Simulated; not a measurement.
**Response to strain in MgSe**

Consider MgSe in the rock salt structure (space group Fm-3m, No. 225).

```yaml
crystal:
  lattice:
    - [0.00000, 2.75415, 2.75415]
    - [2.75415, 0.00000, 2.75415]
    - [2.75415, 2.75415, 0.00000]
  atoms:
    - { symbol: Se, position: [0.00000, 0.00000, 0.00000] }
    - { symbol: Mg, position: [0.50000, 0.50000, 0.50000] }
```

Cartesian axes are those of the cell as printed.

Strains are applied to the cell and any free atomic positions relax; under biaxial strain the out-of-plane vector relaxes too.

Levels (PAW, earlier PAW set): PBE (420 eV, no spin-orbit coupling); r2SCAN (500 eV, no SOC).

The base cell above is that of PBE; each level relaxes its own structures.

Notes on the quantities. energy relative to the base: free energy F.

```csv
case,"energy relative to the base, PBE","energy relative to the base, r2SCAN"
"biaxial strain +1.48 %, plane normal [001], relaxed out of plane",+3.4 meV/atom,+3.7 meV/atom
"biaxial strain +2.61 %, plane normal [001], relaxed out of plane",+10 meV/atom,+11 meV/atom
"biaxial strain +4.98 %, plane normal [001], relaxed out of plane",+34 meV/atom,+36 meV/atom
"biaxial strain −4.10 %, plane normal [111], relaxed out of plane",+32 meV/atom,+35 meV/atom
"biaxial strain +2.17 %, plane normal [111], relaxed out of plane",+7.7 meV/atom,+8.5 meV/atom
isotropic strain −4.33 %,+76 meV/atom,+82 meV/atom
isotropic strain −1.32 %,+6.4 meV/atom,+6.9 meV/atom
isotropic strain +5.85 %,+102 meV/atom,+110 meV/atom
uniaxial strain ε_yy = +3.05 %,+6.1 meV/atom,+6.6 meV/atom
uniaxial strain ε_zz = +0.85 %,+0.5 meV/atom,+0.6 meV/atom
"strain tensor (xx, yy, zz, yz, xz, xy) = (−0.11, +0.88, +1.26, +0.52, +0.92, +0.81) %",+4.0 meV/atom,+4.4 meV/atom
tensor shear ε_yz = −3.66 %,+15 meV/atom,+17 meV/atom
```

The two levels differ by at most about 7.7 meV/atom. They put the cases in the same order.

Stability against distortions was not tested.
